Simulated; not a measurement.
Consider the following.

End structure of a constructed model of the (100) surface of silicon, from a spin-polarised start, top plane replaced by bridging Te, 1x1 (bottom of the slab: monofluoride dimers):

```yaml
crystal:
  lattice:
    - [7.73575, 0.00000, 0.00000]
    - [0.00000, 3.86787, 0.00000]
    - [0.00000, 0.00000, 27.50000]
  atoms:
    - { symbol: Si, position: [0.34083, 0.00000, 0.35662] }
    - { symbol: Si, position: [0.65917, 0.00000, 0.35662] }
    - { symbol: Si, position: [0.25000, 0.50000, 0.39944] }
    - { symbol: Si, position: [0.75000, 0.50000, 0.39944] }
    - { symbol: Si, position: [0.00000, 0.50000, 0.44916] }
    - { symbol: Si, position: [0.50000, 0.50000, 0.44916] }
    - { symbol: Si, position: [0.00000, 0.00000, 0.49864] }
    - { symbol: Si, position: [0.50000, 0.00000, 0.49883] }
    - { symbol: Si, position: [0.25032, 0.00000, 0.54831] }
    - { symbol: Si, position: [0.74968, 0.00000, 0.54831] }
    - { symbol: Si, position: [0.24881, 0.50000, 0.59801] }
    - { symbol: Si, position: [0.75119, 0.50000, 0.59801] }
    - { symbol: Si, position: [0.00000, 0.50000, 0.64737] }
    - { symbol: Si, position: [0.50000, 0.50000, 0.64652] }
    - { symbol: Te, position: [0.00000, 0.00000, 0.70743] }
    - { symbol: Te, position: [0.50000, 0.00000, 0.70655] }
    - { symbol: F, position: [0.27553, 0.00000, 0.30064] }
    - { symbol: F, position: [0.72447, 0.00000, 0.30064] }
```

Set-up: 18 atoms, 11.4 Å thick at the start with caps and adatoms (thin: gaps and levels are the slab's own); mesh 4x7x1; 0.025 eV smearing; dipole correction on; 4 atoms held, the rest relaxed; symmetry of the start imposed; spin-polarised from one start with parallel moments (other orders not tried), no spin-orbit, no U. The slab shows no gap on its mesh. The starting moment vanished. It is one candidate, not shown to be the stable structure of the face.

Question: What work function of the top face does PBE give?

Answer: 3.92 eV
